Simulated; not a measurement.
# What Mn on a Si site, symmetric start does to Si

The parent structure is a 24-atom supercell of Si in the diamond structure (space group Fd-3m, No. 227; a = 5.434 Å) at its relaxed geometry.

Perturbation: a neutral Mn on a Si site, symmetric start, atoms relaxed at fixed cell.

Computed with an electronic-structure code, PBEsol, PAW, cutoff 420 eV, without spin-orbit coupling, earlier PAW set. Settings: 4×3×4 k-points, 0.01 eV Fermi–Dirac smearing.

```json
[
 {"quantity": "gap of the supercell", "base": "0.58 eV", "changed": "zero", "shift": "–"},
 {"quantity": "total moment of the cell", "base": "–", "changed": "2.9 μB", "shift": "–"},
 {"quantity": "largest displacement of a host atom from its site in the perfect cell", "base": "–", "changed": "0.03 Å", "shift": "–"},
 {"quantity": "mean distance from the defect site to its nearest host atoms", "base": "2.35 Å", "changed": "2.36 Å", "shift": "+0.01 Å"}
]
```

The magnetic state is the one reached from the starting moments; the real material's order can differ, and small cells can't hold many antiferromagnetic ones. In so small a cell the defect repeats every few ångströms: this is an ordered compound, not a dilute defect. The 0.58 eV gap of pure Si is read on the supercell's coarse k-mesh, which misses the conduction-band minimum between Γ and X; the primitive cell gives 0.47 eV at the same level. A case with no gap was solved on a k-mesh chosen for an insulator, which is coarse for it. The defect started on the symmetric site and kept its symmetry, so it may sit on a saddle. The defect cell is spin-polarised and ends with 2.9 μB.
